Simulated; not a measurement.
Start from TaN in the rock salt structure (space group Fm-3m, No. 225; a = 4.376 Å).

Now apply this change: a fraction x = 0.667 of the Ta sites is given to Nb, ordered in a cell of 6 atoms (starting symmetry I4/mmm) and fully relaxed.

The other end (x = 1) is NbN in the rock salt structure (space group Fm-3m, No. 225): 10.50 Å³/atom, gap zero.

Levels (PAW): PBEsol (420 eV, scalar-relativistic without spin-orbit coupling); r2SCAN (500 eV, without spin-orbit coupling).

The geometry is relaxed with PBEsol.

| Quantity | Result |
|---|---|
| PBEsol pressure | 0.0 GPa |

With r2SCAN at the same geometry, the pressure goes from zero to 6.5 GPa.

Single points use the geometry relaxed with PBEsol. Their cutoffs differ, which shifts pressures a little. These are small ordered cells, not random alloys; other orderings at the same x differ. Whether these cells are dynamically stable was not tested. All final runs are without spin polarisation. This is not the structure that TaN has at room temperature and ambient pressure.
